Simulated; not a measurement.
Start of a relaxation of (Ge)7/(AlAs)7 zinc blende (110) superlattice on GaAs -3.0% (the substrate's cell is 0.1 % off cubic on its mesh, so the two in-plane strains differ):

```xyz
28
Lattice="3.9422 0.0000 0.0000 0.0000 5.5695 0.0000 0.0000 0.0000 29.0046" Properties=species:S:1:pos:R:3 pbc="T T T"
Ge     0.0000     0.0000     0.0000
Ge     1.9711     1.3924     0.0000
Ge     1.9711     2.7847     2.0808
Ge     0.0000     4.1771     2.0808
Ge     0.0000     0.0000     4.1615
Ge     1.9711     1.3924     4.1615
Ge     1.9711     2.7847     6.2423
Ge     0.0000     4.1771     6.2423
Ge     0.0000     0.0000     8.3231
Ge     1.9711     1.3924     8.3231
Ge     1.9711     2.7847    10.4038
Ge     0.0000     4.1771    10.4038
Ge     0.0000     0.0000    12.4846
Ge     1.9711     1.3924    12.4846
Al     1.9711     2.7847    14.5564
As     0.0000     4.1771    14.5564
Al     0.0000     0.0000    16.6191
As     1.9711     1.3924    16.6191
Al     1.9711     2.7847    18.6818
As     0.0000     4.1771    18.6818
Al     0.0000     0.0000    20.7446
As     1.9711     1.3924    20.7446
Al     1.9711     2.7847    22.8073
As     0.0000     4.1771    22.8073
Al     0.0000     0.0000    24.8701
As     1.9711     1.3924    24.8701
Al     1.9711     2.7847    26.9328
As     0.0000     4.1771    26.9328
```

These are PBE (plane waves to 420 eV, PAW) values and carry that method's errors. Scalar-relativistic, without spin–orbit coupling. Its k-point mesh 8×6×1, Fermi–Dirac width 0.01 eV.

Held fixed: cell quantities a, b, angles; free forces relaxed under 0.02 eV/Å.

Problem. What does it relax into, and how much energy is released?

Solution. The energy falls by 0.214 eV, and the end has space group Pmm2, which the start had and the run cannot lower.

```xyz
28
Lattice="3.9422 0.0000 0.0000 0.0000 5.5695 0.0000 0.0000 0.0000 28.9947" Properties=species:S:1:pos:R:3 pbc="T T T"
Ge     0.0000    -0.0413     0.0732
Ge     1.9711     1.3894    -0.0144
Ge     1.9711     2.6516     2.0996
Ge     0.0000     4.0875     2.0919
Ge     0.0000    -0.1211     4.1630
Ge     1.9711     1.3152     4.1724
Ge     1.9711     2.6620     6.2402
Ge     0.0000     4.0994     6.2402
Ge     0.0000    -0.1211     8.3173
Ge     1.9711     1.3152     8.3080
Ge     1.9711     2.6516    10.3808
Ge     0.0000     4.0875    10.3884
Ge     0.0000    -0.0413    12.4072
Ge     1.9711     1.3894    12.4947
Al     1.9711     2.8109    14.5290
As     0.0000     4.2537    14.5494
Al     0.0000     0.0769    16.6034
As     1.9711     1.5065    16.6211
Al     1.9711     2.8556    18.6799
As     0.0000     4.2883    18.6687
Al     0.0000     0.0693    20.7376
As     1.9711     1.5025    20.7376
Al     1.9711     2.8556    22.7952
As     0.0000     4.2883    22.8064
Al     0.0000     0.0769    24.8717
As     1.9711     1.5065    24.8540
Al     1.9711     2.8109    26.9461
As     0.0000     4.2537    26.9257
```
